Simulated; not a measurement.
SiC under load (space group I-4m2), PBEsol with spin-orbit coupling, rigid bands. Condition of this run: uniaxial stress zz = 2 GPa (compression positive) (the target of the relaxation). Band gap 1.16 eV, N_c = 5.21e18 cm⁻³ and N_v = 5.43e19 cm⁻³ at 300 K, conductivity masses along x (a = (0.00, 2.18, 2.16) Å; b = (2.18, 0.00, 2.16) Å; c = (2.18, 2.18, 0.00) Å) of 0.241 mₑ (electrons) and 0.724 mₑ (holes). Take k_BT = 0.02585 eV.

Question: What thermal injection velocity √(2k_BT/πm) limits a ballistic channel along the direction named?

Answer: 1.10e7 cm/s for electrons and 6.32e6 cm/s for holes, a ratio of √(m_h/m_e) = 1.73, for dilute carriers.

Question: What built-in voltage has an abrupt junction with N_A = 1e16 and N_D = 1e17 cm⁻³, all dopants ionised?

Answer: V_bi = E_g/e − (k_BT/e) ln(N_c N_v/(N_A N_D)) = 1.16 − 0.02585 × 12.55 = 0.84 V, for the computed gap.

Question: Find the intrinsic carrier density and the intrinsic Fermi level.

Answer: n_i = √(N_c N_v) exp(−E_g/2k_BT) = 1.68e19 × exp(−22.44) = 3.0e9 cm⁻³. The level lies (k_BT/2) ln(N_v/N_c) = 30 meV from mid-gap (positive towards the conduction band). Each 0.1 eV added to the gap lowers n_i by a factor of 6.9.

Rigid bands with the computed gap; masses take one relaxation time for all states.
